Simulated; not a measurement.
Band offsets of CdS less ZnSe at a (110) junction, both in the zinc blende type (CdS held in this type, which need not be the stable form) on the lattice of ZnSe, plain interfaces, from a 7/7 superlattice relaxed at PBE. Every level ran on that geometry; hybrids on coarser meshes.

Values marked by level come from PBE (plane waves to 420 eV, PAW); r2SCAN (plane waves to 500 eV, PAW); HSE06 (plane waves to 420 eV, PAW). Geometries and values that name no level are of the first. Spin–orbit coupling is left out; PBE gaps are too small against experiment. Its k-point mesh 6×4×1, Fermi–Dirac width 0.01 eV. HSE06 ran on meshes of its own (5×4×5, 4×3×1); its edges and gaps are taken over the mesh and over extra points off it, mostly where PBE has its edges.

```csv
level,valence offset (eV),conduction offset (eV),alignment
PBE,-0.26,-0.43,type II
r2SCAN,-0.29,-0.57,type II
"HSE06 edges, PBE line-up",___,___,___
HSE06,___,___,–
```

Q: Fill in the missing entries.

A: 
- HSE06 edges, PBE line-up, valence offset (eV): -0.28
- HSE06 edges, PBE line-up, conduction offset (eV): -0.54
- HSE06 edges, PBE line-up, alignment: type II
- HSE06, valence offset (eV): -0.33
- HSE06, conduction offset (eV): -0.59

Against the last row, PBE's valence offset differs by +0.07 eV and its conduction offset by +0.16 eV (PBE less that row).
